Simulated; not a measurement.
Consider BaTiO3 in the cubic perovskite structure (space group Pm-3m, No. 221).

```xyz
5
Lattice="3.9699 0.0000 0.0000 0.0000 3.9699 0.0000 0.0000 0.0000 3.9699" Properties=species:S:1:pos:R:3 pbc="T T T"
Ba     0.0000     0.0000     0.0000
Ti     1.9849     1.9849     1.9849
O      0.0000     1.9849     1.9849
O      1.9849     1.9849     0.0000
O      1.9849     0.0000     1.9849
```

Levels (PAW): PBEsol (420 eV, without spin-orbit coupling); r2SCAN (500 eV, scalar-relativistic without spin-orbit coupling).

Its gap is 1.82 eV with PBEsol and 2.22 eV with r2SCAN.

Modification: a hydrostatic pressure of 60 GPa.

With PBEsol the gap becomes 1.93 eV.

Q: If the r2SCAN correction stayed the same, what would the r2SCAN gap be, and what does the r2SCAN run give?

A: A rigid correction of +0.40 eV gives 2.33 eV. The r2SCAN run gives 2.43 eV, so the correction itself changes by +0.10 eV.

Single points use the geometry relaxed with PBEsol. Load acts through the strain it causes; cell and atoms are relaxed under it. No phonon test of stability was made. No other phases were tried under pressure. All final runs are without spin polarisation. Many cubic perovskites are stable only at high temperature; tilts and polar distortions were not tested. This is not the structure that BaTiO3 has at room temperature and ambient pressure.
